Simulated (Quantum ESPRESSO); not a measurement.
A self-consistent single point of Cd₃Bi (I4/mmm, 4 atoms in the cell) with Quantum ESPRESSO.

Level of theory: PBEsol, SSSP 1.1.2 efficiency (PBE) pseudopotentials (plane waves; Quantum ESPRESSO 7.5).

The change in words: lattice scaled by 0.97. Reference geometry:
```yaml
crystal:
  lattice:
    - [-2.31278, 2.31278, 4.67943]
    - [2.31278, -2.31278, 4.67943]
    - [2.31278, 2.31278, -4.67943]
  atoms:
    - { symbol: Cd, position: [0.75000, 0.25000, 0.50000] }
    - { symbol: Cd, position: [0.25000, 0.75000, 0.50000] }
    - { symbol: Cd, position: [0.50000, 0.50000, 0.00000] }
    - { symbol: Bi, position: [0.00000, 0.00000, 0.00000] }
```

Reference input (self-consistent single point, DFT, PBEsol, plane waves, SSSP 1.1.2 efficiency (PBE) pseudopotentials): ecutwfc = 45 Ry; ecutrho = 360 Ry; occupations = smearing; smearing = fd; degauss = 0.0073499 Ry; input_dft = pbesol; potentials = {Cd: Cd.pbe-dn-rrkjus_psl.0.3.1.UPF, Bi: Bi_pbe_v1.uspp.F.UPF}; K_POINTS = automatic 7 7 7 0 0 0; conv_thr = 1e-10 Ry; mixing_beta = 0.4. This run's input differs from it in these lines:

```diff
@@ -34,5 +34,5 @@
 CELL_PARAMETERS {angstrom}
-  -2.3127850000     2.3127850000     4.6794250000
-   2.3127850000    -2.3127850000     4.6794250000
-   2.3127850000     2.3127850000    -4.6794250000
+  -2.2434010000     2.2434010000     4.5390420000
+   2.2434010000    -2.2434010000     4.5390420000
+   2.2434010000     2.2434010000    -4.5390420000
```

Output (repeated stretches shortened):

```
     Self-consistent Calculation

     iteration #  1     ecut=    45.00 Ry     beta= 0.40

     Threshold (ethr) on eigenvalues was too large:
     Diagonalizing with lowered threshold

     negative rho (up, down):  4.266E-02 0.000E+00

     total energy              =    -550.38888168 Ry
     estimated scf accuracy    <       0.19520997 Ry

     iteration #  2     ecut=    45.00 Ry     beta= 0.40

     negative rho (up, down):  4.295E-02 0.000E+00

     total energy              =    -550.42040408 Ry
     estimated scf accuracy    <       0.01158609 Ry

     iteration #  3     ecut=    45.00 Ry     beta= 0.40

     negative rho (up, down):  4.345E-02 0.000E+00

     total energy              =    -550.42257176 Ry
     estimated scf accuracy    <       0.00191520 Ry

   [... 8 blocks of this kind left out ...]

     iteration # 12     ecut=    45.00 Ry     beta= 0.40

     negative rho (up, down):  4.381E-02 0.000E+00

     total energy              =    -550.42293586 Ry
     estimated scf accuracy    <          1.4E-10 Ry

     iteration # 13     ecut=    45.00 Ry     beta= 0.40

     negative rho (up, down):  4.381E-02 0.000E+00
     End of self-consistent calculation

     the Fermi energy is    12.0050 ev

!    total energy              =    -550.42293586 Ry
     estimated scf accuracy    <          7.0E-12 Ry
     smearing contrib. (-TS)   =      -0.00431713 Ry
     internal energy E=F+TS    =    -550.41861873 Ry

     convergence has been achieved in  13 iterations

     negative rho (up, down):  4.381E-02 0.000E+00

     Forces acting on atoms (cartesian axes, Ry/au):

     atom    1 type  1   force =     0.00000000    0.00000000    0.00000000
   [... zero for the other atoms too ...]

     Total force =     0.000000     Total SCF correction =     0.000000

     negative rho (up, down):  4.381E-02 0.000E+00
          total   stress  (Ry/bohr**3)                   (kbar)     P=       18.47
   0.00011931   0.00000000  -0.00000000           17.55        0.00       -0.00
  -0.00000000   0.00011931  -0.00000000           -0.00       17.55       -0.00
  -0.00000000  -0.00000000   0.00013802           -0.00       -0.00       20.30

   JOB DONE.
```

The run converged in 13 iterations. Against the reference run the free energy goes up by 3.8 meV/atom and the pressure goes from -3.33 to 1.85 GPa. The two don't agree: integrated over the volume change, these pressures would make the energy fall. At a fixed cutoff the plane-wave basis and the grids change with the cell, and here that error is as large as the energy change, so its sign isn't settled without a higher cutoff.

The starting cell comes from a database of computed structures (which also holds hypothetical and non-ambient phases and stackings), without a prior relaxation at this level. For this run, on top of that: lattice scaled by 0.97.

Cost on one core of a shared machine: roughly 3 min.
